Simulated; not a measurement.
```xyz
32
Lattice="-6.2439 6.2475 6.2469 6.2470 -6.2515 6.2540 6.2469 6.2545 -6.2509" Properties=species:S:1:pos:R:3 pbc="T T T"
Sn     6.3176     3.0801    -3.1309
Pb     6.2492     0.0555     0.0030
Sn     6.1767    -3.1265     3.1825
Sn     3.0456     6.2465    -3.1248
Sn     0.0044    -0.0056    -0.0547
Pb     3.1250     3.1228    -0.0005
Sn     3.1956    -0.0918     3.0435
Sn     6.2477     3.1383     3.1256
Pb     3.1247    -3.1823     6.1780
Pb     0.0596     6.2666    -0.0105
Sn    -0.0053     3.2275     3.0188
Pb     3.1325     6.3152     3.1194
Sn    -0.0869    -0.0923     6.3389
Sn     3.2353     3.2295     6.2560
Sn    -3.1326     6.2433     3.2061
Sn    -3.1762     3.1243     6.3164
Te     3.0896     0.0309     6.2537
Te    -3.1212     3.1197     3.1615
Se     3.1592     6.2832    -0.0276
Te    -0.0012     3.0889     6.2538
Te     3.1192     3.0841     3.1632
Se     0.0283    -0.0122     9.3826
Se     0.0039     9.4168    -0.0037
Se     3.0882    -0.0395     0.0004
Se    -0.0281     6.2495     3.1213
Se     3.1216    -3.0967     3.0910
Se     9.4104    -0.0349     0.0363
Se     0.0013     3.0908    -0.0006
Te     3.1199     3.1225    -3.1568
Te     0.0009    -0.0068     3.1243
Se     6.2439     3.1612     0.0071
Se     6.2516    -0.0025     3.1267
```

The mixing enthalpy is taken against the end members in the rock salt type (which need not be the stable form of SnSe), relaxed in the same cell and mesh, weighted by the products of the site fractions, with SnSe and SnTe held in the symmetric form, which may not be a minimum.

Level of theory: PBE (plane waves to 420 eV, PAW). No spin–orbit coupling; with elements this heavy it can move edges by tenths of an eV. Its k-point mesh 3×3×3, Fermi–Dirac width 0.01 eV.

Problem. Give the composition and order of this alloy cell, and its volume, bond lengths, mixing enthalpy and gap.

Solution. A 32-atom cell of (Pb,Sn)(Se,Te) started in the rock salt structure, site fractions Pb 0.312, Sn 0.688, Se 0.625, Te 0.375, short-range order -0.07 among the nearest mixed sites of the first mixed sublattice (0 is random, a negative value favours unlike neighbours), space group P1 at the end.
volume per atom: 30.51 Å³
Se–Sn bonds (within 1.22 times the sum of covalent radii): 3.071 Å on average, from 2.984 to 3.141 (37)
Sn–Te bonds (within 1.22 times the sum of covalent radii): 3.170 Å on average, from 3.092 to 3.240 (29)
Pb–Se bonds (within 1.22 times the sum of covalent radii): 3.134 Å on average, from 3.088 to 3.176 (23)
Pb–Te bonds (within 1.22 times the sum of covalent radii): 3.205 Å on average, from 3.156 to 3.238 (7)
mixing enthalpy per site of the first mixed sublattice: 31 meV
departure of the mean lattice parameter from Vegard's line: under 0.15 %, inside the noise of the relaxations
PBE gap over the mesh and listed points off it: 0.07 eV
